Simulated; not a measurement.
Defect: interstitial K in bixbyite In2O3, charge state +1. Level of theory: PBE, PAW (plane waves to 420 eV).

Cell of 80 host sites held at the relaxed PBE lattice; one k-point at (0.250, 0.250, 0.250); Fermi-Dirac width 0.01 eV, spin-restricted; finite-size errors left in. Energies are static. The charge state is imposed; whether it is stable for some Fermi level was not computed. Sites that were not tried may lie lower.

Barriers: single points on a 2×2×2 k-point mesh shifted by half a step at the bands' geometries.

Relaxed starting cell (atoms counted from 1):

```yaml
crystal:
  lattice:
    - [10.28967, 0.00000, 0.00000]
    - [0.00000, 10.28967, 0.00000]
    - [0.00000, 0.00000, 10.28967]
  atoms:
    - { symbol: In, position: [0.74522, 0.25043, 0.25162] }
    - { symbol: In, position: [0.25822, 0.25789, 0.25829] }
    - { symbol: In, position: [0.25156, 0.74492, 0.25081] }
    - { symbol: In, position: [0.25076, 0.25132, 0.74522] }
    - { symbol: In, position: [0.99899, 0.24847, 0.46475] }
    - { symbol: In, position: [0.03223, 0.49974, 0.25172] }
    - { symbol: In, position: [0.46737, 0.49939, 0.74965] }
    - { symbol: In, position: [0.25163, 0.03187, 0.50011] }
    - { symbol: In, position: [0.74961, 0.46701, 0.49978] }
    - { symbol: In, position: [0.00366, 0.75029, 0.03946] }
    - { symbol: In, position: [0.03933, 0.00331, 0.75064] }
    - { symbol: In, position: [0.24879, 0.46438, 0.99903] }
    - { symbol: In, position: [0.46470, 0.99860, 0.24887] }
    - { symbol: In, position: [0.75056, 0.03899, 0.00377] }
    - { symbol: In, position: [0.50006, 0.25135, 0.03227] }
    - { symbol: In, position: [0.49970, 0.74925, 0.46740] }
    - { symbol: O, position: [0.34603, 0.61543, 0.88962] }
    - { symbol: O, position: [0.10775, 0.34336, 0.11630] }
    - { symbol: O, position: [0.87183, 0.17839, 0.10789] }
    - { symbol: O, position: [0.61196, 0.15580, 0.88048] }
    - { symbol: O, position: [0.38821, 0.34620, 0.88147] }
    - { symbol: O, position: [0.11621, 0.10740, 0.34380] }
    - { symbol: O, position: [0.88144, 0.38785, 0.34657] }
    - { symbol: O, position: [0.34500, 0.38197, 0.60894] }
    - { symbol: O, position: [0.11165, 0.15456, 0.61260] }
    - { symbol: O, position: [0.38164, 0.38978, 0.15407] }
    - { symbol: O, position: [0.60892, 0.34464, 0.38234] }
    - { symbol: O, position: [0.88960, 0.34568, 0.61584] }
    - { symbol: O, position: [0.39010, 0.15365, 0.38172] }
    - { symbol: O, position: [0.61251, 0.11134, 0.15497] }
    - { symbol: O, position: [0.38227, 0.60862, 0.34500] }
    - { symbol: O, position: [0.61575, 0.88923, 0.34608] }
    - { symbol: O, position: [0.15402, 0.38132, 0.39015] }
    - { symbol: O, position: [0.15611, 0.88007, 0.61202] }
    - { symbol: O, position: [0.10752, 0.87133, 0.17912] }
    - { symbol: O, position: [0.88041, 0.61161, 0.15621] }
    - { symbol: O, position: [0.34374, 0.11593, 0.10779] }
    - { symbol: O, position: [0.34651, 0.88108, 0.38827] }
    - { symbol: O, position: [0.17887, 0.10750, 0.87183] }
    - { symbol: O, position: [0.15490, 0.61219, 0.11172] }
    - { symbol: In, position: [0.25010, 0.74415, 0.74900] }
    - { symbol: In, position: [0.75404, 0.75369, 0.75413] }
    - { symbol: In, position: [0.74895, 0.24982, 0.74461] }
    - { symbol: In, position: [0.74451, 0.74856, 0.25020] }
    - { symbol: In, position: [0.50503, 0.74561, 0.96297] }
    - { symbol: In, position: [0.54118, 0.00202, 0.74640] }
    - { symbol: In, position: [0.96127, 0.97238, 0.28585] }
    - { symbol: In, position: [0.74642, 0.54078, 0.00244] }
    - { symbol: In, position: [0.28592, 0.96123, 0.97253] }
    - { symbol: In, position: [0.49953, 0.25006, 0.53326] }
    - { symbol: In, position: [0.53319, 0.49919, 0.25044] }
    - { symbol: In, position: [0.74595, 0.96250, 0.50512] }
    - { symbol: In, position: [0.96290, 0.50471, 0.74609] }
    - { symbol: In, position: [0.25039, 0.53290, 0.49955] }
    - { symbol: In, position: [0.00234, 0.74604, 0.54114] }
    - { symbol: In, position: [0.97269, 0.28537, 0.96154] }
    - { symbol: O, position: [0.84424, 0.11070, 0.39070] }
    - { symbol: O, position: [0.61273, 0.84342, 0.61922] }
    - { symbol: O, position: [0.39015, 0.65164, 0.61622] }
    - { symbol: O, position: [0.10935, 0.65061, 0.38685] }
    - { symbol: O, position: [0.87636, 0.82738, 0.39863] }
    - { symbol: O, position: [0.61918, 0.61240, 0.84385] }
    - { symbol: O, position: [0.39857, 0.87607, 0.82769] }
    - { symbol: O, position: [0.84762, 0.89166, 0.12155] }
    - { symbol: O, position: [0.60782, 0.65634, 0.11909] }
    - { symbol: O, position: [0.88609, 0.89295, 0.66014] }
    - { symbol: O, position: [0.12158, 0.84744, 0.89215] }
    - { symbol: O, position: [0.39047, 0.84402, 0.11099] }
    - { symbol: O, position: [0.89332, 0.65975, 0.88620] }
    - { symbol: O, position: [0.11901, 0.60748, 0.65674] }
    - { symbol: O, position: [0.89204, 0.12114, 0.84780] }
    - { symbol: O, position: [0.11102, 0.39020, 0.84437] }
    - { symbol: O, position: [0.66003, 0.88578, 0.89336] }
    - { symbol: O, position: [0.65097, 0.38644, 0.10942] }
    - { symbol: O, position: [0.61617, 0.38982, 0.65205] }
    - { symbol: O, position: [0.38679, 0.10903, 0.65102] }
    - { symbol: O, position: [0.84379, 0.61881, 0.61282] }
    - { symbol: O, position: [0.82778, 0.39817, 0.87656] }
    - { symbol: O, position: [0.65195, 0.61579, 0.39024] }
    - { symbol: O, position: [0.65670, 0.11870, 0.60789] }
    - { symbol: K, position: [0.09033, 0.08976, 0.09034] }
```
Cell charge +1.

End state 1 differs by these moves (Å; atoms that move under 0.08 Å are left out):

```tsv
atom	element	Δx	Δy	Δz
2	In	-0.12	-0.12	-0.12
10	In	0.25	-0.37	0.00
11	In	0.00	0.25	-0.37
14	In	-0.37	0.00	0.25
19	O	0.07	-0.27	0.01
20	O	-0.02	0.00	0.09
25	O	0.13	0.18	-0.11
30	O	-0.11	0.13	0.18
34	O	0.00	0.09	-0.02
35	O	0.01	0.08	-0.27
36	O	0.09	-0.02	0.00
39	O	-0.27	0.01	0.07
40	O	0.18	-0.11	0.13
42	In	-0.12	-0.12	-0.12
47	In	0.00	0.25	-0.37
49	In	-0.37	0.00	0.25
56	In	0.25	-0.37	0.00
57	O	0.00	0.09	-0.02
61	O	0.13	0.18	-0.11
63	O	-0.11	0.13	0.18
64	O	-0.27	0.01	0.07
67	O	0.07	-0.27	0.01
68	O	-0.02	0.00	0.09
71	O	0.01	0.08	-0.27
72	O	0.09	-0.02	0.00
78	O	0.18	-0.11	0.13
81	K	-1.86	-1.85	-1.85
```

Task: Give the forward and backward barriers to end state 1 at the level PBE, PAW.

Result: forward 0.35 eV, backward 0.35 eV; at the saddle point atom 81 has neighbours 6 In at 2.83; 6 O at 2.42 Å. The program found a first-order saddle point.
